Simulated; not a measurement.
Input:

```yaml
crystal:
  lattice:
    - [3.07569, 0.00000, 0.00000]
    - [-1.53784, 2.66363, 0.00000]
    - [0.00000, 0.00000, 10.07065]
  atoms:
    - { symbol: Si, position: [0.66667, 0.33333, 0.93784] }
    - { symbol: Si, position: [0.33333, 0.66667, 0.43784] }
    - { symbol: Si, position: [0.00000, 0.00000, 0.68789] }
    - { symbol: Si, position: [0.00000, 0.00000, 0.18789] }
    - { symbol: C, position: [0.66667, 0.33333, 0.74980] }
    - { symbol: C, position: [0.33333, 0.66667, 0.24980] }
    - { symbol: C, position: [0.00000, 0.00000, 0.50046] }
    - { symbol: C, position: [0.00000, 0.00000, 0.00046] }
```

Space group of this cell: P6_3mc. The cell is taken as given.

Computed with r2SCAN (plane waves, PAW).

The current runs along the normal of the first two printed vectors; no spin-orbit coupling. Scaled by the factor s: both lengths across the current (ions clamped). Meshes 12×12×4 and 12×12 across the current in all rows.

```json
[
 {"s": "0.98", "mean pressure (GPa)": "10.6", "band gap (eV)": "2.51"},
 {"s": "1.00", "mean pressure (GPa)": "0.4", "band gap (eV)": "2.60"},
 {"s": "1.02", "mean pressure (GPa)": "-7.9", "band gap (eV)": "?"}
]
```

Task: Take the slope of the band gap against ln s from the two given rows, extrapolate to s = 1.02, and say what the run there gives.

Result: Slope = (2.51 − 2.60) / ln 0.98 = 4.45 eV. The line gives 2.60 + (4.45) × ln 1.02 = 2.69 eV. The run gives 2.61 eV, well under the line: the gap hardly grows on stretching, though it shrinks clearly on compression.
